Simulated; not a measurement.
This concerns the reaction energy. Reaction: 3/5 Ca(BN)8 (C2/m) + Ca (fcc) → 8/5 Ca(BN)3 (P6₃/mcm). Negative: the products are lower in energy.

Ca(BN)3 (P6₃/mcm), 14 atoms in the cell; this is a structure built by hand that this text hasn't matched to a measured one; metallic (partly filled levels) with PBE, k-point mesh 10×10×4 on the run's own vectors.
```xyz
14
Lattice="0.0000 3.7892 2.1877 0.0000 -3.7892 2.1877 9.6413 0.0000 0.0000" Properties=species:S:1:pos:R:3 pbc="T T T"
B      0.0000     0.0000     0.0053
N      0.0000    -2.5418     1.4390
N      4.8206     0.0000    -0.0285
B      4.8206    -2.5126     1.4559
B      0.0000    -1.2766     2.1695
N      0.0000     0.0000     1.4662
N      4.8206    -1.2474     2.1864
B      4.8206     0.0000     1.4324
B      0.0000     1.2766     2.1695
N      0.0000     2.5418     1.4390
N      4.8206     1.2474     2.1864
B      4.8206     2.5126     1.4559
Ca     2.4103     0.0000     2.9064
Ca     7.2309     0.0000     2.9064
```

Ca(BN)8 (C2/m), 17 atoms in the cell; this is a structure built by hand that this text hasn't matched to a measured one; metallic (partly filled levels) with PBE, k-point mesh 8×8×5 on the run's own vectors.
```xyz
17
Lattice="4.3645 -2.5264 -0.3090 -4.3645 -2.5264 0.3090 0.5429 0.0000 -6.9934" Properties=species:S:1:pos:R:3 pbc="T T T"
B     -3.8359    -2.5264     0.4442
N     -0.2276    -3.7977     0.0899
N     -4.5587    -2.5264    -3.7516
B     -0.9429    -3.7823    -4.2591
B      0.4983    -2.5264     0.0575
N     -0.2276    -1.2550     0.0899
N     -0.2093    -2.5264    -4.1018
B     -0.9429    -1.2704    -4.2591
B     -1.6686    -3.7823     0.5283
N     -2.4022    -2.5264     0.3711
N      1.9806    -1.2714    -4.1296
B     -3.1098    -2.5264    -3.7882
B     -1.6686    -1.2704     0.5283
N      1.9472    -2.5264     0.0208
N      1.9806    -3.7813    -4.1296
B      1.2244    -2.5264    -4.1749
Ca     3.0589    -2.5264    -2.1744
```

Ca (fcc, Fm-3m), 1 atom in the cell, k-point mesh 18×18×18 on the run's own vectors. Conventional cell: a = b = c = 5.437 Å, α = β = γ = 90.00°.

Plane-wave PAW calculations with the program, its default PAW set, cutoff 420 eV. The structures are at rest with PBE+D3(BJ); other levels are single points on them. Neutral cells; Fermi-Dirac smearing of at most 0.10 eV in the solids, energies taken to zero width. The lattices are those relaxed with PBE+D3(BJ), so at other levels the solids can be strained, which adds to the spread. Larger cells are relaxed on a coarser mesh till forces fall under 0.03 eV/Å, which some starts already meet. A dispersion term (D3(BJ), or D4 for r2SCAN) was computed beside these levels and is taken off wherever the name lacks it. No zero-point or thermal terms. The structures are the rest points that the relaxations reached, not proven lowest.

Estimate the value that PBE returns for this input.

0.76 eV, for 3/5 Ca(BN)8 (C2/m) + Ca (fcc) → 8/5 Ca(BN)3 (P6₃/mcm).

How does the value move with the functional?


```
Level       value (eV)  less PBE
----------  ----------  --------
PBE+D3(BJ)        0.81      0.05
```

The levels shown span 0.05 eV, from PBE (0.76) to PBE+D3(BJ) (0.81).
